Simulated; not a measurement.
**What Pb → Hg does to PbTiO3**

The reference is PbTiO₃ in the cubic perovskite structure (space group Pm-3m, No. 221; a = 3.920 Å).

The change: every Pb is replaced by Hg; the structure is relaxed again.

Calculations: unnamed code, PBEsol, PAW, cutoff 420 eV, no spin-orbit coupling, earlier PAW set. k-mesh 12×12×12 (Γ-centred); smearing 0.05 eV (Fermi–Dirac), for the changed cell.

| quantity | base | changed | shift |
|---|---|---|---|
| volume per atom | 12.04 Å³ | 11.53 Å³ | -0.51 Å³ |
| density | 8.36 g/cm³ | 8.54 g/cm³ | +0.18 g/cm³ |
| lattice parameter a | 3.920 Å | 3.863 Å | -0.0560 Å |
| space group | Pm-3m (No. 221) | Pm-3m (No. 221) | – |
| shortest interatomic distance | 1.960 Å | 1.932 Å | -0.028 Å |
| band gap | 1.58 eV | zero | – |

Final structure:

```
TiHgO3
1.0
    3.86347     0.00000     0.00000
    0.00000     3.86347     0.00000
    0.00000     0.00000     3.86347
Hg Ti O
1 1 3
Direct
  0.00000   0.00000   0.00000
  0.50000   0.50000   0.50000
  0.00000   0.50000   0.50000
  0.50000   0.50000   0.00000
  0.50000   0.00000   0.50000
```

Cost of the whole job for the changed cell (relaxation, final SCF and bands): around 40 core-seconds (rough).

With Pb present, leaving out spin-orbit coupling can change the band edges. No phonon test of stability was made. For TiHgO3 in this form, whether it has been made was not checked. No Hubbard U is applied, and correlation can decide whether such a compound is a metal. The final runs are not spin-polarised. Many cubic perovskites are stable only at high temperature; tilts and polar distortions were not tested. This is not the structure that PbTiO3 has at room temperature and ambient pressure. A zero or small gap of TiHgO3 can be the functional's error rather than a property of the material.
